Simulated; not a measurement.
## Pressure series in AlB2

Base system: AlB2 (space group P6/mmm, No. 191; a = 3.008 Å, c = 3.290 Å).

Cell and atoms are relaxed at each pressure.

Level of theory: plane-wave PAW DFT at the PBE level (unnamed code 420 eV), no spin-orbit coupling.

```csv
variant,lattice parameter a,c/a ratio
base,3.008 Å,1.094
pressure −2 GPa,3.017 Å,(withheld)
pressure −1 GPa,(withheld),1.095
pressure 0.3 GPa,3.007 Å,1.093
pressure 0.7 GPa,3.005 Å,1.093
pressure 1.5 GPa,3.001 Å,1.092
pressure 3 GPa,2.995 Å,1.090
pressure 5 GPa,2.987 Å,1.087
pressure 7.5 GPa,(withheld),1.085
pressure 10 GPa,2.968 Å,1.082
```

Fill in the withheld entries from the trend.


- pressure −2 GPa, c/a ratio: 1.096
- pressure −1 GPa, lattice parameter a: 3.012 Å
- pressure 7.5 GPa, lattice parameter a: 2.977 Å

Load acts through the strain it causes; cell and atoms are relaxed under it. Stability against distortions was not tested. Competing high-pressure phases were not computed. All final runs are without spin polarisation. An odd electron count without spin: AlB2.
